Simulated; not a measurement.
# Worked sum: energy of configuration A over configuration B

Consider the energy of configuration A over configuration B. The value is E(A) − E(B).

A: a slab of Co (hcp, P6₃/mmc) cut along (0001), 25 atoms, hexagonal cell of 4.99 Å (21.5 Å²), symmetry P3m1 within 0.02 Å, 10.1 Å thick under 16 Å of vacuum, in-plane vectors held at the crystal's; planes from bottom to top: Co4 × 5 | H | Co4; added, foreign or displaced atoms, within the planes: H bound to 6 Co at 1.75–1.81 Å; spin state with PBE: parallel moments, net moment 39.2 μB a cell.

B: a slab of Co (hcp, P6₃/mmc) cut along (0001), 25 atoms, hexagonal cell of 4.99 Å (21.5 Å²), symmetry P3m1 within 0.02 Å, 11.0 Å thick under 16 Å of vacuum, in-plane vectors held at the crystal's; planes from bottom to top: Co4 × 6 | H; added, foreign or displaced atoms, above the top plane: H bound to 3 Co at 1.73 Å; spin state with PBE: parallel moments, net moment 39.5 μB a cell.

The program with PAW potentials; structures come from PBE relaxations, nuclei static, no net charge. The program runs with its default PAW set. Other levels take these structures. The lattices are those relaxed with PBE, so at other levels the solids can be strained, which adds to the spread. Larger cells are relaxed from a start prepared with the learned potential CHGNet till forces fall under 0.03 eV/Å, which some starts already meet. A dispersion term (D3(BJ), or D4 for r2SCAN) was computed beside these levels and is taken off wherever the name lacks it. The PAW files were made for PBE and serve at the other functionals too. Space groups of crystals are read within 0.01 Å. No search over spin orders was made beyond those shown. Cell A has symmetry P3m1 within 0.02 Å and got no random move, so less symmetric positions, which may lie lower, weren't tried. Cell B has symmetry P3m1 within 0.02 Å and got no random move, so less symmetric positions, which may lie lower, weren't tried.

Total energies of the cells in eV, at zero smearing width. They compare only within one column; the weights balance every element.

```json
[
 {"cell": "A: Co(0001) slab with H", "atoms": "25", "weight": "+1", "PBE": "-123037.56596", "RPBE": "-123155.37746"},
 {"cell": "B: Co(0001) slab with H", "atoms": "25", "weight": "−1", "PBE": "-123038.33585", "RPBE": "-123156.17850"}
]
```

PBE: (-123037.56596) − (-123038.33585) = 0.770 eV.

RPBE: (-123155.37746) − (-123156.17850) = 0.801 eV.

What follows from the PBE value: With equal degeneracies and no entropy terms, the ratio of A to B in equilibrium is exp(−ΔE/k_BT) with ΔE = 0.770 eV: 1.2×10^-13 at 300 K and 1.3×10^-4 at 1000 K.
